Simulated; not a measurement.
Starting structure for N on the 1x1 (100) surface of rock-salt MgO (cut with top plane Mg + O), one in a 2x2 cell, started at the site 'top O'.

```
CELL_PARAMETERS angstrom
      6.01553     0.00000     0.00000
      0.00000     6.01553     0.00000
      0.00000     0.00000    25.50000
ATOMIC_POSITIONS crystal
  Mg 0.25000 0.25000 0.37584
  Mg 0.25000 0.75000 0.37584
  Mg 0.75000 0.25000 0.37584
  Mg 0.75000 0.75000 0.37584
  O  0.00000 0.00000 0.37390
  O  0.00000 0.50000 0.37390
  O  0.50000 0.00000 0.37390
  O  0.50000 0.50000 0.37390
  Mg 0.00000 0.00000 0.45809
  Mg 0.00000 0.50000 0.45809
  Mg 0.50000 0.00000 0.45809
  Mg 0.50000 0.50000 0.45809
  O  0.25000 0.25000 0.45846
  O  0.25000 0.75000 0.45846
  O  0.75000 0.25000 0.45846
  O  0.75000 0.75000 0.45846
  Mg 0.25000 0.25000 0.54191
  Mg 0.25000 0.75000 0.54191
  Mg 0.75000 0.25000 0.54191
  Mg 0.75000 0.75000 0.54191
  O  0.00000 0.00000 0.54154
  O  0.00000 0.50000 0.54154
  O  0.50000 0.00000 0.54154
  O  0.50000 0.50000 0.54154
  Mg 0.00000 0.00000 0.62416
  Mg 0.00000 0.50000 0.62416
  Mg 0.50000 0.00000 0.62416
  Mg 0.50000 0.50000 0.62416
  O  0.25000 0.25000 0.62610
  O  0.25000 0.75000 0.62610
  O  0.75000 0.25000 0.62610
  O  0.75000 0.75000 0.62610
  N  0.25000 0.25000 0.68100
```

The numbers are results of PBE (plane waves to 420 eV, PAW), not measurements.

Model: 33-atom slab, 6.4 Å thick at the start under the adsorbate (thin: gaps and levels are the slab's own), 3x3x1 mesh, Fermi-Dirac 0.01 eV, dipole correction, 16 atoms held, the rest relaxed; symmetry of the start imposed; spin-polarised, no spin-orbit, no U, no dispersion correction. Held atoms (counted from 1): 1, 2, 3, 4, 5, 6, 7, 8, 9, 10, 11, 12, 13, 14, 15, 16.

Task: Which atoms move most when this structure relaxes, how far, and what energy is gained?

Result: the energy falls by 0.57 eV. At the end N is bonded to the O below it (1.46 Å), with four Mg farther off at 2.48 Å; the imposed symmetry keeps it upright over that O. In PBE it is, or lies within 0.03 eV of, the lowest of the starts that converged. Moves over a fifth of the largest (Å, atoms counted from 1):

```json
[
 {"atom": "O29", "Δx": "0.00", "Δy": "0.00", "Δz": "-0.22"},
 {"atom": "N33", "Δx": "0.00", "Δy": "0.00", "Δz": "-0.16"},
 {"atom": "Mg25", "Δx": "-0.03", "Δy": "-0.03", "Δz": "0.09"},
 {"atom": "Mg26", "Δx": "-0.03", "Δy": "0.03", "Δz": "0.09"},
 {"atom": "Mg27", "Δx": "0.03", "Δy": "-0.03", "Δz": "0.09"},
 {"atom": "Mg28", "Δx": "0.03", "Δy": "0.03", "Δz": "0.09"},
 {"atom": "Mg17", "Δx": "0.00", "Δy": "0.00", "Δz": "-0.09"}
]
```

Path of the relaxation:

| step | E − E_final (eV) |
|---|---|
| 1 | 0.568 |
| 2 | 0.102 |
| 3 | 0.010 |
| 4 | 0.002 |
| 5 | 0.000 |
| 6 | 0.000 |
